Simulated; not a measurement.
Start from TlBr in the CsCl type structure (space group Pm-3m, No. 221; a = 3.8395 Å). Axes: x, y, z lie along the cube axes.

Computed with LDA/PAW, scalar-relativistic without spin-orbit coupling.

Now apply this change: uniaxial strain ε_zz = −2.00 %, all other strain components held at zero; the atoms relax in the strained cell.

**Question.** Predict the stress tensor and what it implies for the stiffness.

**Answer.** Stress of the strained cell less that of the base (GPa, compression positive):
```
   0.54    0.00    0.00
   0.00    0.54    0.00
   0.00    0.00    1.06
```

Then −Δσ_ii/ε with ε = -0.0200 gives secant stiffness values (nonlinear terms included at this strain): C33 ≈ 53 GPa, C13 ≈ 27 GPa and C23 ≈ 27 GPa.

Whether these cells are dynamically stable was not tested.
